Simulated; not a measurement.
What x(Y) = 0.75, 4 atoms, Cmmm does to Nb

Start from Nb in the bcc (W type) structure (space group Im-3m, No. 229; a = 3.303 Å).

The other end (x = 1) is Y in the bcc (W type) structure (space group Im-3m, No. 229; the high-temperature phase of Y, which is hcp at ambient conditions): 33.62 Å³/atom, gap zero.

The change: Y replaces 75.0 % of the Nb, ordered in a cell of 4 atoms (starting symmetry Cmmm) and fully relaxed.

The values are results of an electronic-structure code, r2SCAN, PAW, cutoff 500 eV, without spin-orbit coupling, not measurements. Γ-centred 14×14×5 mesh, Fermi–Dirac width 0.05 eV, for the changed cell.

* **Density**: 5.27 g/cm³ (base 8.56 g/cm³)
* **Space group**: P4/mmm (No. 123) (base Im-3m (No. 229))
* **Shortest interatomic distance**: 3.208 Å (base 2.860 Å)
* **Band gap**: zero (base zero)
* **Mixing energy**: +0.19 eV/atom (to 0.01 eV only: unlike meshes or grids) (against bcc Nb and bcc Y, not hcp Y)
* **Deviation of the volume from the linear (Vegard-type) interpolation**: -4.6 %

The changed cell left the bcc lattice as it relaxed: its atoms now lie in square layers stacked as in a distorted fcc lattice. The mixing energy and the volume deviation, taken against bcc ends, include this change of lattice.

These are small ordered cells, not random alloys; other orderings at the same x differ. Whether these cells are dynamically stable was not tested. The final runs are not spin-polarised. Y has a high density of states at the Fermi level and may be magnetic at this level.
